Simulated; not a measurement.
Consider ZnCu in the CsCl type structure (space group Pm-3m, No. 221; a = 2.9085 Å; relaxed with 0.1 eV smearing). Axes: x, y, z lie along the cube axes.

All numbers come from plane-wave PAW DFT at the PBEsol level (unnamed code 420 eV), spin-orbit coupling left out.

It is then changed as follows: biaxial strain −1.00 %, plane normal [001], relaxed out of plane (Cartesian); in-plane vectors clamped, the third vector and the atoms free.

Problem. Estimate the effect on the out-of-plane strain.

Solution. The out-of-plane strain is +2.05 %. This is unusually large: the strained cell is level in energy with the cubic one to within 1 meV and almost free of stress, so at this level the cubic structure has next to no stiffness against this tetragonal distortion.

No phonon test of stability was made. The final runs are not spin-polarised.
